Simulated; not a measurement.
Gap of a free linear chain of W atoms at several levels, all on one geometry.

Levels: PBE (plane waves to 420 eV, PAW); the program with PBE with spin-orbit coupling; r2SCAN (plane waves to 500 eV, PAW); HSE06. Unmarked values and the geometry are of the first. Mesh 1×1×68. Collinear spin, started with parallel moments, which vanish. Periodic along z alone, with about 11 Å of vacuum beside it. A hypothetical model. The chain is dimerised: its two atoms per 4.83 Å period sit in pairs, with short and long spacings in turn. It keeps the symmetry and period of its start, so it need not be a minimum against all distortions. Values not marked SOC lack spin–orbit coupling. HSE06 ran on a 1×1×4 mesh and at PBE's edge points.

```tsv
level	gap (eV)
PBE	0.65
PBE+SOC	0.36
r2SCAN	…
HSE06	1.31
```

Complete the blanks.


- r2SCAN, gap (eV): 0.70
